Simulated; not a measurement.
Output of an unnamed-code run (abridged):

```
WARN dft: RAYON_NUM_THREADS=1 ignored (pool sized by the plan → 1); use --threads N
Pseudopotentials: kind: paw
Pseudopotential: Ga, paw, valence charge 13
Pseudopotential: Cu, paw, valence charge 19
Pseudopotential: Se, paw, valence charge 16
Crystal: 8 atoms, lattice volume = 167.396 Å³
Basis set: ecut = 420 eV, 3267 PW (Γ), exchange–correlation on 90×90×90 points (8 copies of the dense FFT grid, shifted against one another)
Bands: 77, of which v1, the nominal top of the filled ones, is band 64 counted from 1 (63 counted from 0)
Symmetry: 8 space group operations
Space group: I-42d (ITA 122), of the structure as read, at distance tolerance 5.5e-5 Å
k-points: 13 of 64 (time reversal used)
Initial density: superposition of atomic densities (chi_scale 0.1, normalization cell, long waves kept (reshape's long-wave potential 0.00 eV rms))
Initial wavefunctions: pseudopotential atomic-orbital guess
Eigensolver: davidson
Functional: x = pbe(κ = 0.804, μ = 0.2195149727645171), c = pbe(β = 0.06672455060314922)
SCF iter   1: F=—  HF=-42697.372514 eV  |F-HF|=—  |Δ(HF+E_count)|=         —  Δρ=5.68e-2  dr2=3.85e0  ethr=3.10e-3  ⟨swp⟩=5.6  Hψ=3328  notcnv=0  defer=2
all-band conjugate gradients solve this SCF's bands
preconditioner: auto → Resta (q_TF=auto, 2.609 Å⁻¹)
SCF iter   2: F=—  HF=-42696.682081 eV  |F-HF|=—  |Δ(HF+E_count)|=   6.90e-1  Δρ=4.37e-2  dr2=1.70e0  ethr=3.00e-3  ⟨swp⟩=2.7  Hψ=1773  notcnv=0  defer=82
SCF iter   3: F=—  HF=-42696.531935 eV  |F-HF|=—  |Δ(HF+E_count)|=   1.50e-1  Δρ=2.60e-2  dr2=8.52e-1  ethr=1.33e-3  ⟨swp⟩=2.1  Hψ=2087  notcnv=0  defer=76
SCF iter   4: F=—  HF=-42696.319850 eV  |F-HF|=—  |Δ(HF+E_count)|=   2.12e-1  Δρ=1.01e-2  dr2=1.07e-1  ethr=6.66e-4  ⟨swp⟩=2.3  Hψ=1435  notcnv=0  defer=76
SCF iter   5: F=—  HF=-42696.322963 eV  |F-HF|=—  |Δ(HF+E_count)|=   3.11e-3  Δρ=3.42e-3  dr2=1.31e-2  ethr=8.34e-5  ⟨swp⟩=2.0  Hψ=1486  notcnv=0  defer=76
SCF iter   6: F=—  HF=-42696.320446 eV  |F-HF|=—  |Δ(HF+E_count)|=   2.52e-3  Δρ=1.16e-3  dr2=2.50e-3  ethr=1.02e-5  ⟨swp⟩=2.0  Hψ=1424  notcnv=0  defer=76
SCF iter   7: F=—  HF=-42696.321762 eV  |F-HF|=—  |Δ(HF+E_count)|=   1.32e-3  Δρ=5.19e-4  dr2=4.48e-4  ethr=1.96e-6  ⟨swp⟩=2.9  Hψ=1648  notcnv=0  defer=76
SCF iter   8: F=—  HF=-42696.321966 eV  |F-HF|=—  |Δ(HF+E_count)|=   2.04e-4  Δρ=3.32e-4  dr2=1.09e-4  ethr=3.50e-7  ⟨swp⟩=2.0  Hψ=1654  notcnv=0  defer=76
SCF iter   9: F=—  HF=-42696.321999 eV  |F-HF|=—  |Δ(HF+E_count)|=   3.30e-5  Δρ=4.71e-5  dr2=2.86e-6  ethr=8.48e-8  ⟨swp⟩=2.0  Hψ=1231  notcnv=0  defer=76
SCF iter  10: F=—  HF=-42696.322036 eV  |F-HF|=—  |Δ(HF+E_count)|=   3.63e-5  Δρ=1.67e-5  dr2=3.18e-7  ethr=2.23e-9  ⟨swp⟩=2.0  Hψ=1359  notcnv=0  defer=76
SCF iter  11: F=-42696.322036 eV  HF=-42696.322036 eV  |F-HF|=7.57e-9  |Δ(HF+E_count)|=   2.15e-7  Δρ=2.47e-6  dr2=7.79e-9  ethr=7.81e-11  ⟨swp⟩=10.2  Hψ=4912  notcnv=0
SCF 1 converged in 11 iterations: F = -42696.322036 eV  dr2 = 7.79e-9
SCF converged after 11 iterations
Free energy (F): -42696.322036 eV
Harris-Foulkes:  -42696.322036 eV  (|F-HF|=7.57e-9)
Internal energy: -42696.321725 eV  (E = F + TS)
E sigma→0 (E₀):  -42696.321880 eV
Entropy (-TS):   -0.000311 eV (-0.039 meV/atom)
Fermi energy:    9.319982 eV
--- Per-component energies (eV) ---
  E_band       = -2595.659160
  E_kinetic    = 1194.516689
  E_local      = -25361.891800  (includes V_loc(G=0)·N_el)
  E_nonlocal   = 192.304930
  E_hartree    = 12550.193718
  E_xc         = -605.817643
  E_vxc        = -652.803110  (∫ρ·V_xc dr)
  E_paw        = -16144.206734  (= ΣΔE_a)
  E_vpaw       = -3068.163819  (= ΣTr[D̂ρ^β])
  E_aug_tail   = 0.000001  (compensation charges beyond the density's cutoff)
  E_ewald      = -14521.420886
  E_smearing   = -0.000311  (= −TS)
  E_closure    = 0.000000  (closes the sum)
  Σ components = -42696.322036   (vs F -42696.322036, Δ=0.00e0)
--- Forces (eV/Å), atoms counted from 1 ---
  atom   1  Ga    -0.00000000     0.00000000    -0.00000000
  atom   2  Ga     0.00000000     0.00000000    -0.00000000
  atom   3  Cu     0.00000000     0.00000000     0.00000000
  atom   4  Cu     0.00000000    -0.00000000     0.00000000
  atom   5  Se     0.43278758     0.00000000     0.00000000
  atom   6  Se     0.00000000    -0.43278758     0.00000000
  atom   7  Se    -0.43278758     0.00000000     0.00000000
  atom   8  Se    -0.00000000     0.43278758     0.00000000
  max |Σ_I F_I| component: 5.66e-17 eV/Å
--- Stress (GPa, compression-positive) ---
        5.930348       0.000000       0.000000
        0.000000       5.930348       0.000000
        0.000000       0.000000       6.035124
  P = ⅓ Tr σ = 5.9653 GPa (59.653 kbar)
  The stress holds the Pulay correction. Without it, at fixed plane waves, as pw.x and ABINIT print it: P = 5.9121 GPa
--- Band table (eV; the first three rows and the last of 13) ---
  k-point 0: bands = ["-102.7168", "-102.7167", "-60.1312", "-60.1311", "-60.1091", "-60.1091", "-60.1090", "-60.1090", "-39.0217", "-39.0216", "-39.0216", "-39.0216", "-39.0201", "-39.0199", "-39.0196", "-39.0196", "-38.9641", "-38.9639", [...]
  k-point 1: bands = ["-102.7167", "-102.7167", "-60.1312", "-60.1311", "-60.1091", "-60.1091", "-60.1090", "-60.1090", "-39.0217", "-39.0216", "-39.0216", "-39.0216", "-39.0200", "-39.0198", "-39.0197", "-39.0197", "-38.9640", "-38.9639", [...]
  k-point 2: bands = ["-102.7167", "-102.7167", "-60.1312", "-60.1312", "-60.1091", "-60.1091", "-60.1091", "-60.1091", "-39.0217", "-39.0217", "-39.0216", "-39.0216", "-39.0198", "-39.0198", "-39.0197", "-39.0197", "-38.9639", "-38.9639", [...]
  k-point 12: bands = ["-102.7167", "-102.7167", "-60.1312", "-60.1312", "-60.1091", "-60.1091", "-60.1090", "-60.1090", "-39.0217", "-39.0217", "-39.0216", "-39.0216", "-39.0200", "-39.0200", "-39.0196", "-39.0196", "-38.9640", "-38.9640", [...]
```

The structure:

```
CELL_PARAMETERS angstrom
     -2.77218     2.77218     5.44553
      2.77218    -2.77218     5.44553
      2.77218     2.77218    -5.44553
ATOMIC_POSITIONS crystal
  Ga 0.50000 0.50000 0.00000
  Ga 0.25000 0.75000 0.50000
  Cu 0.00000 0.00000 0.00000
  Cu 0.75000 0.25000 0.50000
  Se 0.87500 0.87500 0.50000
  Se 0.12500 0.62500 0.00000
  Se 0.37500 0.37500 0.50000
  Se 0.62500 0.12500 0.00000
```

Q: Write an input that gives this output.

A: Other spellings and defaults could give the same log, and not every line can be read from it. The input that was run (DFT, PBE, plane waves, PAW files):

Unnamed-code input:
```yaml
crystal:
  lattice:
    - [-2.77218200, 2.77218200, 5.44553300]
    - [2.77218200, -2.77218200, 5.44553300]
    - [2.77218200, 2.77218200, -5.44553300]
  atoms:
    - { symbol: Ga, position: [0.50000000, 0.50000000, 0.00000000] }
    - { symbol: Ga, position: [0.25000000, 0.75000000, 0.50000000] }
    - { symbol: Cu, position: [0.00000000, 0.00000000, 0.00000000] }
    - { symbol: Cu, position: [0.75000000, 0.25000000, 0.50000000] }
    - { symbol: Se, position: [0.87500000, 0.87500000, 0.50000000] }
    - { symbol: Se, position: [0.12500000, 0.62500000, 0.00000000] }
    - { symbol: Se, position: [0.37500000, 0.37500000, 0.50000000] }
    - { symbol: Se, position: [0.62500000, 0.12500000, 0.00000000] }
basis:
  ecutwfc: 420.0 eV
kpoints:
  mp_grid: { grid: [4, 4, 4] }
hamiltonian:
  xc: pbe
  pseudopotentials: { paw: { folder: ./paw }, kind: paw }
scf:
  occupations: { method: fermi_dirac, width: 0.05 eV }
output:
  forces: true
  eigenvalues: true
  stress: true
```

The starting cell has typed, rounded lattice constants, without a prior relaxation at this level. Its lattice was rescaled by a random factor within 2.5 % of one. With a pressure of about 6 GPa the cell is away from its equilibrium volume at this level. The unnamed code's pressure includes its estimate of the finite-basis (Pulay) stress.

The unnamed code is a program for electronic structure.
